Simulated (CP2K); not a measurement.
Worked example: self-consistent single point of AlCr2C (P6_3/mmc, 8 atoms in the cell) in CP2K.

Level of theory: LDA (Pade form), GPW, DZVP-MOLOPT-SR-GTH basis, GTH-PADE potentials (GTH_POTENTIALS) run with CP2K.

```
AlCr2C
1.0
    2.78272     0.00000     0.00000
   -1.39136     2.40991     0.00000
    0.00000     0.00000    12.41235
Al Cr C
2 4 2
Direct
  0.66667   0.33333   0.25000
  0.33333   0.66667   0.75000
  0.33333   0.66667   0.41494
  0.66667   0.33333   0.58506
  0.66667   0.33333   0.91494
  0.33333   0.66667   0.08506
  0.00000   0.00000   0.50000
  0.00000   0.00000   0.00000
```

Reference input (self-consistent single point, DFT PBE, GPW, DZVP-MOLOPT-SR-GTH basis, GTH-PBE potentials (GTH_POTENTIALS)): CUTOFF = 600 Ry; REL_CUTOFF = 50 Ry; SMEAR/METHOD = FERMI_DIRAC; ELECTRONIC_TEMPERATURE = 1578.21 K; KPOINTS/SCHEME = MONKHORST-PACK 9 9 2; GAMMA_CENTERED = T; XC_FUNCTIONAL = PBE; Al/BASIS_SET = DZVP-MOLOPT-SR-GTH-q3; Al/POTENTIAL = GTH-PBE-q3; Cr/BASIS_SET = DZVP-MOLOPT-SR-GTH-q14; Cr/POTENTIAL = GTH-PBE-q14; C/BASIS_SET = DZVP-MOLOPT-SR-GTH-q4. This run's input differs from it in these lines:

```diff
@@ -44,3 +44,3 @@
     &XC
-      &XC_FUNCTIONAL PBE
+      &XC_FUNCTIONAL PADE
       &END XC_FUNCTIONAL
@@ -82,3 +82,3 @@
       BASIS_SET DZVP-MOLOPT-SR-GTH-q3
-      POTENTIAL GTH-PBE-q3
+      POTENTIAL GTH-PADE-q3
     &END KIND
@@ -86,3 +86,3 @@
       BASIS_SET DZVP-MOLOPT-SR-GTH-q14
-      POTENTIAL GTH-PBE-q14
+      POTENTIAL GTH-PADE-q14
     &END KIND
@@ -90,3 +90,3 @@
       BASIS_SET DZVP-MOLOPT-SR-GTH-q4
-      POTENTIAL GTH-PBE-q4
+      POTENTIAL GTH-PADE-q4
     &END KIND
```

The program printed (abridged):

```
 SCF WAVEFUNCTION OPTIMIZATION

  Step     Update method      Time    Convergence         Total energy    Change
     1 NoMix/Diag. 0.20E+00      -     1.00406993      -364.4907221294 -3.64E+02
     2 Broy./Diag. 0.20E+00      -     0.19244475      -380.8618779476 -1.64E+01
     3 Broy./Diag. 0.20E+00      -     0.15833303      -371.2242618186  9.64E+00
     4 Broy./Diag. 0.20E+00      -     0.01349822      -362.7705534328  8.45E+00
     5 Broy./Diag. 0.20E+00      -     0.01791817      -363.7049421947 -9.34E-01
     6 Broy./Diag. 0.20E+00      -     0.00271904      -362.8878363668  8.17E-01
   [... 12 lines left out ...]
    19 Broy./Diag. 0.20E+00      -     0.00000038      -362.9343435836 -2.67E-06
    20 Broy./Diag. 0.20E+00      -     0.00000014      -362.9343422829  1.30E-06
    21 Broy./Diag. 0.20E+00      -     0.00000011      -362.9343415982  6.85E-07
    22 Broy./Diag. 0.20E+00      -     0.00000008      -362.9343408442  7.54E-07
  *** SCF run converged in    22 steps ***

  Overlap energy of the core charge distribution:               0.00000000016735
  Self energy of the core charge distribution:               -634.89777988383071
  Core Hamiltonian energy:                                    172.06651584741044
  Hartree energy:                                             144.79683322534893
  Exchange-correlation energy:                                -44.88593992960848
  Electronic entropic energy:                                  -0.01397010490396
  Fermi energy:                                                 0.46653500854441

  Total energy:                                              -362.93434084422262
  Total energy (extrapolated to T->0):                       -362.92735579177065

                     Mulliken Population Analysis

   [... lines left out ...]

 STRESS| Analytical stress tensor [bar]
 STRESS|                        x                   y                   z
 STRESS|      x        1.76309888930E+04   3.88567313149E+00  -2.92500085989E-07
 STRESS|      y        3.88567313149E+00   1.76370870608E+04  -1.44126516141E-01
 STRESS|      z       -2.92500085989E-07  -1.44126516141E-01   2.52779841220E+04
 STRESS| 1/3 Trace                                             2.01820200253E+04
```

The run converged in 22 iterations. Against the reference run the pressure goes from 15.86 to 2.02 GPa and the largest force goes from 0.604 to 0.130 eV/Å.

The starting cell comes from a database of computed structures (which also holds hypothetical and non-ambient phases and stackings), without a prior relaxation at this level. Its lattice was rescaled by a random factor within 2.5 % of one. Spin polarisation is off. Values carry the incompleteness of an atom-centred basis.

Cost on one core of a shared machine: roughly 2 min.
